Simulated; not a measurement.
**Au-slab (3×3) on WSe2 (√7×√7), started at parallel, shifted by (2/3,1/3) (WSe2 trigonal-prismatic (1H); with Se of the lower layer towards Au of the upper; layers strained to one cell); the local minimum reached from a spacing of 2.9 Å, and another start can end elsewhere**

Level of theory: PBE+D3(BJ) (plane waves to 420 eV, PAW). No spin–orbit coupling; with elements this heavy it can move edges by tenths of an eV. Its k-point mesh 5×5×1, Fermi–Dirac width 0.05 eV. A dipole correction is on.

The gap between facing atomic planes comes out as 2.76 Å. The step of the vacuum level across the stack (top less bottom) is +0.94 eV, the in-plane strain of Au-slab against the same thin slab relaxed alone comes out as +2.8 % and the interaction energy of the frozen layers is -58.0 meV/Å². The interaction energy without the D3 term at this geometry is +0.8 meV/Å² and the work functions of the lower and upper faces comes out as 4.28 and 5.23 eV. The estimate of the barrier from a rigid shift of the sheet's edges is withheld, since binding this strong or this close can mix the sheet's bands with the metal's and the work function of the free Au-slab face comes out as 5.17 eV. The electron barrier by the Schottky–Mott rule, from the layers frozen as in the stack is 1.77 eV.

```xyz
57
Lattice="8.6926 0.0000 0.0000 -4.3463 7.5280 0.0000 0.0000 0.0000 31.3610" Properties=species:S:1:pos:R:3 pbc="T T T"
Se     1.8639     0.3618     9.0437
Se     1.2439     3.5847     9.0413
Se     0.6199     6.8129     9.0413
Se     4.3463     2.5093     9.0461
Se     3.7277     5.7329     9.0437
Se     7.4472     1.4333     9.0437
Se    -1.8638     4.6584     9.0413
W      0.6175     1.7944    10.7266
W      0.0000     5.0186    10.7240
W      3.7266     0.7170    10.7308
W      3.1040     3.9422    10.7308
W      2.4835     7.1656    10.7266
W      6.2083     2.8688    10.7308
W     -3.1010     6.0960    10.7266
Se     1.8570     0.3678    12.4088
Se     1.2294     3.5843    12.4141
Se     0.6275     6.8006    12.4141
Se     4.3463     2.5093    12.4172
Se     3.7363     5.7359    12.4088
Se     7.4455     1.4243    12.4088
Se    -1.8569     4.6711    12.4141
Au     1.4739     0.8063    15.1753
Au     0.0143     3.3517    15.2078
Au    -1.4508     5.8397    15.2078
Au     4.3720     0.8398    15.2366
Au     2.8876     3.3219    15.2366
Au     1.4364     5.8645    15.2078
Au     7.2573     0.8733    15.1753
Au     5.7793     3.3663    15.2366
Au     4.3076     5.8483    15.1753
Au     1.4464     2.4888    17.6015
Au     0.0000     5.0186    17.6026
Au     2.9021    -0.0052    17.5994
Au     4.3463     2.5093    17.6289
Au     2.8907     5.0173    17.5994
Au     5.8140     0.0082    17.6015
Au    -1.4465     2.5159    17.5994
Au    -2.9141     5.0310    17.6015
Au     0.0000     0.0000    17.5676
Au     2.8975     1.6729    19.9677
Au     1.4488     4.1822    19.9533
Au     0.0000     6.6915    19.9533
Au     5.7950     1.6729    19.9677
Au     4.3463     4.1822    19.9677
Au     2.8975     6.6915    19.9547
Au     0.0000     1.6729    19.9547
Au    -1.4488     4.1822    19.9533
Au    -2.8975     6.6915    19.9547
Au     1.4488     0.8364    22.3708
Au     0.0000     3.3458    22.3585
Au    -1.4488     5.8551    22.3585
Au     4.3463     0.8364    22.3687
Au     2.8975     3.3458    22.3687
Au     1.4488     5.8551    22.3585
Au     7.2438     0.8364    22.3708
Au     5.7950     3.3458    22.3687
Au     4.3463     5.8551    22.3708
```
